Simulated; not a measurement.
Levels about the gap of amorphous Al$_{30}$O$_{42}$ (72 atoms in a cell of 775 Å³, 3.17 g/cm³; zone centre alone, so wide bands show as single levels with stretches between that a denser mesh fills), at the geometry that PBE relaxed, where it gives -0.1 GPa on a denser mesh. The participation number counts the atoms over which a state spreads; weights are charges in smoothed Voronoi cells. The levels come from a single point, so bond lengths are those of that geometry. Method of the levels: PBE, scalar-relativistic without spin-orbit coupling. Sampling: the zone centre alone; Fermi-Dirac width 0.02 eV; no spin polarisation. The usual formal charges leave 6 electrons over, so the level spacing at the Fermi energy parts defect or band states and needn't be the band gap. At PBE the two highest filled levels are localised defect states, mostly on Al, and the lowest empty level, which is spread out, lies 0.94 eV above the highest filled one at the zone centre.

The cell was made by melting and quenching with the CHGNet potential and then relaxed with DFT. O atoms were pushed apart under 1.9 Å during the dynamics, to hinder bonds among them. The hot cell started wider than the set density and was brought back towards it in steps. It is the lowest in DFT energy of 2 quenches. It is a model cell: composition and starting density were chosen by hand, and all elements were melted together. No dispersion term was used. Its density started from a set value of 3.15 and ended at 3.17 g/cm³. Cooling (nominally 410 K/ps over its main leg) ran many orders faster than in experiment, which tends to leave more defects and strain. Values belong to this one cell and scatter from quench to quench. The volume was free in the relaxation, at fixed shape. Stress components on the final sampling reach 3.9 GPa. On a 2×2×2 Γ-centred mesh force components of up to 0.14 eV/Å stay, since the relaxation ran on the zone centre alone.

| E - E(highest filled), eV | filling | participation number | largest on | weight O | weight Al |
|---|---|---|---|---|---|
| -3.12 | filled | 9.7 | O, 3 neighbours | 0.95 | 0.05 |
| -3.04 | filled | 11.5 | O, 3 neighbours | 0.94 | 0.06 |
| -2.96 | filled | 9.0 | O, 3 neighbours | 0.95 | 0.05 |
| -2.93 | filled | 7.6 | O, 3 neighbours | 0.95 | 0.05 |
| -2.58 | filled | 12.5 | Al, 3 neighbours | 0.52 | 0.48 |
| -0.82 | filled | 10.5 | Al, 3 neighbours | 0.33 | 0.67 |
| 0.00 | filled | 9.9 | Al, 3 neighbours | 0.35 | 0.65 |
| 0.94 | empty | 43.2 | Al, 3 neighbours | 0.51 | 0.49 |
| 1.95 | empty | 14.5 | Al, 3 neighbours | 0.40 | 0.60 |
| 2.03 | empty | 16.0 | Al, 4 neighbours | 0.41 | 0.59 |
| 2.38 | empty | 33.7 | Al, 3 neighbours | 0.52 | 0.48 |
| 3.04 | empty | 36.6 | Al, 4 neighbours | 0.48 | 0.52 |
| 3.22 | empty | 39.0 | Al, 4 neighbours | 0.49 | 0.51 |
| 3.32 | empty | 43.5 | Al, 4 neighbours | 0.55 | 0.45 |

Most localised among these is the filled level at -2.93 eV, on a O atom, which has 3 neighbours (Al 1.79 Å, Al 1.91 Å, Al 1.96 Å).
